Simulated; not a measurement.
Consider BeSe in the zinc blende structure (space group F-43m, No. 216; a = 5.129 Å).

One thing is altered: hydrostatic tension (pressure −2 GPa).

Levels (PAW): PBEsol (420 eV, no SOC); r2SCAN (500 eV, scalar-relativistic without spin-orbit coupling).

The geometry is relaxed with PBEsol.

```
Property                                  Result
--------------------  --------------------------
PBEsol hole mass      0.23, 0.48, 0.48 mₑ (at Γ)
PBEsol gap character             indirect, Γ → X
PBEsol band gap                          2.52 eV
```

Task: Predict the hole mass, gap character and band gap from r2SCAN.

Result: The hole mass (degenerate bands, along [100]) goes from 0.23, 0.48, 0.48 mₑ (at Γ) to 0.25, 0.48, 0.48 mₑ (at Γ); the gap character remains indirect, Γ → X; the band gap increases by 0.62 eV, from 2.52 eV to 3.14 eV.

Single points use the geometry relaxed with PBEsol. Their cutoffs differ, which shifts pressures a little. Load acts through the strain it causes; cell and atoms are relaxed under it. Masses are band curvatures over ±0.01 Å⁻¹ around the edge. Whether these cells are dynamically stable was not tested.
